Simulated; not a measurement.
The reference is NbSb2 (space group C2/m, No. 12).

```
CELL_PARAMETERS angstrom
      5.11413    -1.80729     0.00000
      5.11413     1.80729     0.00000
     -4.15852     0.00000     7.19548
ATOMIC_POSITIONS crystal
  Nb 0.84852 0.84852 0.81026
  Nb 0.15148 0.15148 0.18974
  Sb 0.59496 0.59496 0.88695
  Sb 0.40504 0.40504 0.11305
  Sb 0.14853 0.14853 0.53545
  Sb 0.85147 0.85147 0.46455
```

Cartesian axes are those of the cell as printed.

Now apply this change: tensor shear ε_xy = +1.78 % (engineering shear γ = 0.0356), atoms relaxed at fixed cell.

Levels (PAW): PBEsol (420 eV, no spin-orbit coupling); r2SCAN (500 eV, no SOC).

The geometry is relaxed with PBEsol.

PBEsol pressure: 0.1 GPa

Task: What does r2SCAN give at this geometry for the pressure?

Result: The pressure increases by 3.4 GPa (0.1 GPa → 3.5 GPa).

Single points use the geometry relaxed with PBEsol. Their cutoffs differ, which shifts pressures a little. The cells carry an imposed strain or load. Stability against distortions was not tested. The final runs are not spin-polarised.
